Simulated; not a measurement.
For Ta₂O₅ (7 atoms in the cell; start mp-1238961; the relaxed cell is orthorhombic, Cmmm, at both levels, under LDA to within the noise of the relaxation), LDA (plane waves, PAW) gives:

| Item | Result |
|---|---|
| cohesive energy | 8.60 eV/atom |
| band gap | 2.14 eV |

What does r²SCAN+rVV10 (plane waves, PAW) give for the same quantities?


- cohesive energy: 7.51 eV/atom (falls by 1.09 eV/atom)
- band gap: 2.69 eV (rises by 0.55 eV)

Changes are worked out from the printed values.

Unless a cell is named, each level is at its own relaxed cell (LDA 13.49, r²SCAN+rVV10 13.72 Å³/atom).

Levels without +SOC leave out spin–orbit coupling, which shifts energies and cells of such heavy elements.

Spin–orbit coupling is included only where a level's name says +SOC; with heavier elements it mostly lowers gaps and can invert bands. Density-functional gaps are differences of (generalised) Kohn–Sham levels.

Caveats: the relaxation could not lower the start's symmetry, so the cell can be a saddle point above a distorted one (LDA, r²SCAN+rVV10). The program's density-functional and Hartree–Fock values are scalar-relativistic unless marked +SOC, with PAW data made under PBE.

A start named mp-… is a Materials Project structure, which need not be a measured phase.
